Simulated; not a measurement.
NiGe (0 1 0) on Si0.75Ge0.25, ordered (0 0 1) (film strained to the substrate, faces as cut)

A periodic stack without vacuum, NiGe (0 1 0) on Si0.75Ge0.25, ordered (0 0 1) (film strained to the substrate, faces as cut): substrate slab Ge5Si17, film Ni12Ge12, surface cells [[0, -1], [1, 0]] and [[1, 0], [0, 1]], film strained by -5.3 and +2.6 %, faces Si/Si and GeNi/GeNi as cut (like faces can put a slab off its formula).

The start was prepared with a machine-learned potential, and the result is one local minimum, with the in-plane cell held and forces under 0.04 eV/Å; the film can end far from its bulk form.

Method: PBE (plane waves to 420 eV, PAW). Spin–orbit coupling is left out; the runs are not spin-polarised; PBE gaps are too small against experiment. Its k-point mesh 5×5×1, Fermi–Dirac width 0.05 eV.

- interface area: 30.6 Å²
- period: 26.14 Å
- gaps between the outermost planes at the two interfaces: 1.57 and 1.57 Å
- Ni–Si contacts across the interfaces within 1.22 times the sum of covalent radii: 6, mean 2.30 Å
- Ge–Si contacts across the interfaces within 1.22 times the sum of covalent radii: 2, mean 2.52 Å
- estimate of the barrier: withheld, since the Fermi level falls at or inside a band of the host, which a slab this thin can't settle

```yaml
crystal:
  lattice:
    - [5.53215, -0.00075, -0.07476]
    - [-0.00002, 5.53274, -0.09281]
    - [-1.75426, -2.32024, 26.20764]
  atoms:
    - { symbol: Ge, position: [0.97235, 0.97659, 0.19145] }
    - { symbol: Si, position: [0.46597, 0.47005, 0.18933] }
    - { symbol: Si, position: [0.61425, 0.18655, 0.03168] }
    - { symbol: Si, position: [0.18608, 0.59338, 0.03077] }
    - { symbol: Ge, position: [0.43123, 0.90769, 0.08372] }
    - { symbol: Si, position: [0.91897, 0.42307, 0.08467] }
    - { symbol: Si, position: [0.19451, 0.19716, 0.13572] }
    - { symbol: Si, position: [0.70380, 0.69557, 0.13927] }
    - { symbol: Ge, position: [0.04611, 0.08093, 0.40086] }
    - { symbol: Si, position: [0.55221, 0.57658, 0.40294] }
    - { symbol: Si, position: [0.73767, 0.25650, 0.24340] }
    - { symbol: Si, position: [0.23986, 0.74169, 0.24311] }
    - { symbol: Ge, position: [0.50923, 0.02361, 0.29615] }
    - { symbol: Si, position: [0.00919, 0.52688, 0.29614] }
    - { symbol: Si, position: [0.28068, 0.30902, 0.34889] }
    - { symbol: Si, position: [0.77868, 0.79459, 0.34919] }
    - { symbol: Si, position: [0.82378, 0.35718, 0.45653] }
    - { symbol: Si, position: [0.31468, 0.85193, 0.45308] }
    - { symbol: Ge, position: [0.58772, 0.11931, 0.50855] }
    - { symbol: Si, position: [0.09937, 0.63354, 0.50763] }
    - { symbol: Si, position: [0.40430, 0.44963, 0.56058] }
    - { symbol: Si, position: [0.83301, 0.85825, 0.56162] }
    - { symbol: Ni, position: [0.20793, 0.18173, 0.70029] }
    - { symbol: Ni, position: [0.22038, 0.51613, 0.63563] }
    - { symbol: Ni, position: [0.68017, 0.63864, 0.62163] }
    - { symbol: Ni, position: [0.70251, 0.05591, 0.69288] }
    - { symbol: Ge, position: [0.01370, 0.77508, 0.69282] }
    - { symbol: Ge, position: [0.35766, 0.93962, 0.62658] }
    - { symbol: Ge, position: [0.90813, 0.23042, 0.62459] }
    - { symbol: Ge, position: [0.54326, 0.45952, 0.69571] }
    - { symbol: Ni, position: [0.25707, 0.24825, 0.82785] }
    - { symbol: Ni, position: [0.25124, 0.58876, 0.75966] }
    - { symbol: Ni, position: [0.75970, 0.71664, 0.76434] }
    - { symbol: Ni, position: [0.76558, 0.12520, 0.83276] }
    - { symbol: Ge, position: [0.09049, 0.83767, 0.82930] }
    - { symbol: Ge, position: [0.44231, 0.99299, 0.76314] }
    - { symbol: Ge, position: [0.92603, 0.30481, 0.76305] }
    - { symbol: Ge, position: [0.57460, 0.52613, 0.82916] }
    - { symbol: Ni, position: [0.33668, 0.31288, 0.97062] }
    - { symbol: Ni, position: [0.31460, 0.65903, 0.89949] }
    - { symbol: Ni, position: [0.80874, 0.77720, 0.89213] }
    - { symbol: Ni, position: [0.79649, 0.17630, 0.95645] }
    - { symbol: Ge, position: [0.10864, 0.90191, 0.96782] }
    - { symbol: Ge, position: [0.47303, 0.05967, 0.89656] }
    - { symbol: Ge, position: [0.00355, 0.37841, 0.89943] }
    - { symbol: Ge, position: [0.65960, 0.60841, 0.96583] }
```
